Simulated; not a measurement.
# Si on the 1x1 (111) surface of fcc Al, one in a 2x2 cell, started at the site 'top Al'

These are PBE (plane waves to 420 eV, PAW) values and carry that method's errors.

Model: 17-atom slab, 7.0 Å thick at the start under the adsorbate (thin: gaps and levels are the slab's own), 6x6x1 mesh, Fermi-Dirac 0.1 eV, dipole correction, 8 atoms held, the rest relaxed; held to the start's symmetry, so lower structures may exist; spin-polarised, no spin-orbit, no U, no dispersion correction. The starting moment vanished. At the end it is bonded to Al. In PBE this state lies 1.15 eV over the lowest of the starts that converged ('hollow Al-Al-Al over Al at depth 2.3 Å').

```json
{
 "adsorption_energy_against_bulk_silicon_per_atom": "1.77 eV",
 "work_function_of_the_top_face": "4.60 eV",
 "change_of_the_work_function": "0.57 eV",
 "change_of_the_step_from_the_bottom_to_the_top_vacuum_level_against_the_clean_slab": "0.58 eV",
 "energy_released_by_relaxation": "0.39 eV",
 "height of the binding atom over the mean of the host atoms within 0.3 Å of the top one": "1.499 Å",
 "magnetic_moment_of_the_cell": "0.00 μB",
 "nearest_host_atoms_of_the_binding_atom": "Al at 2.35 Å, Al at 3.23 Å, Al at 3.23 Å",
 "largest_move_of_a_host_atom": "0.44 Å",
 "cost": "roughly 5 core-minutes"
}
```

A negative adsorption energy means that the adsorbate is more stable on the surface than in its reference.
